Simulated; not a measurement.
The reference is HfN in the rock salt structure (space group Fm-3m, No. 225; relaxed with 0.1 eV smearing).

```
HfN
1.0
    0.00000     2.27408     2.27408
    2.27408     0.00000     2.27408
    2.27408     2.27408     0.00000
Hf N
1 1
Direct
  0.00000   0.00000   0.00000
  0.50000   0.50000   0.50000
```

Cartesian axes are those of the cell as printed.

Computed with PBE (PAW, no spin-orbit coupling).

Base values:

- Shortest interatomic distance: 2.274 Å

The change: uniaxial strain ε_zz = +1.50 %, all other strain components held at zero, atoms relaxed at fixed cell.

**Question.** Estimate the effect on the stress, energy relative to the base and shortest interatomic distance.

**Answer.** The stress (xx, yy, zz, yz, xz, xy; compression positive) is (-1.6, -1.6, -7.8, 0.0, 0.0, 0.0) GPa; the energy increases by 4.4 meV/atom; the shortest interatomic distance is still 2.274 Å.

No phonon test of stability was made. The final runs are not spin-polarised. An odd electron count without spin: HfN.
